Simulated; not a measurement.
**Response to strain in PbS**

Consider PbS in the rock salt structure (space group Fm-3m, No. 225; a = 5.903 Å). Axes: x, y, z lie along the cube axes.

Strains are applied to the cell and any free atomic positions relax.

Level of theory: PBEsol (PAW, scalar-relativistic without spin-orbit coupling).

Task: Only one of these has no band gap. Which?
(A) tensor shear ε_xy = +0.57 %
(B) tensor shear ε_xy = +0.86 %
(C) tensor shear ε_xy = +0.29 %
(D) tensor shear ε_xy = +1.14 %
(E) tensor shear ε_xy = +2.00 %

Result: E, tensor shear ε_xy = +2.00 %. Computed: tensor shear ε_xy = +1.14 %: 0.08 eV; tensor shear ε_xy = +0.29 %: 0.17 eV; tensor shear ε_xy = +0.86 %: 0.11 eV; tensor shear ε_xy = +2.00 %: zero; tensor shear ε_xy = +0.57 %: 0.14 eV

The mesh was chosen for an insulator and is coarse for the gapless case. Spin-orbit coupling, missing from the scalar runs, can matter with Pb. No phonon test of stability was made. All final runs are without spin polarisation. The zero or small gap of PbS can change with the level of theory.
